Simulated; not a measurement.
**Ga2S3, pressure series**

The parent structure is Ga$_{2}$S$_{3}$ (space group Cc, No. 9; a = 11.122 Å, b = 6.393 Å, c = 7.004 Å, α = 90.00°, β = 121.02°, γ = 90.00°).

Cell and atoms are relaxed at each pressure.

All numbers come from PBEsol (PAW, without spin-orbit coupling).

```json
[
 {"pressure (GPa)": "-1", "volume per atom (Å³/atom)": "22.062"},
 {"pressure (GPa)": "0", "volume per atom (Å³/atom)": "21.339"},
 {"pressure (GPa)": "0.3", "volume per atom (Å³/atom)": "21.160"},
 {"pressure (GPa)": "0.7", "volume per atom (Å³/atom)": "20.932"},
 {"pressure (GPa)": "1.5", "volume per atom (Å³/atom)": "20.511"},
 {"pressure (GPa)": "3", "volume per atom (Å³/atom)": "19.870"},
 {"pressure (GPa)": "5", "volume per atom (Å³/atom)": "19.186"},
 {"pressure (GPa)": "7.5", "volume per atom (Å³/atom)": "?"},
 {"pressure (GPa)": "10", "volume per atom (Å³/atom)": "17.933"}
]
```

Q: Fit the third-order Birch–Murnaghan form P(V) = (3B₀/2)[(V₀/V)^(7/3) − (V₀/V)^(5/3)]·[1 + (3/4)(B₀′ − 4)((V₀/V)^(2/3) − 1)] (squares taken in P) to the rows shown and predict the withheld row.

A: Least squares on the printed values gives V₀ = 21.343 Å³/atom, B₀ = 33.7 GPa, B₀′ = 6.2; this predicts 18.493 Å³/atom, and the run gives 18.499 Å³/atom, 0.006 higher.

Load acts through the strain it causes; cell and atoms are relaxed under it. No phonon test of stability was made. No other phases were tried under pressure.
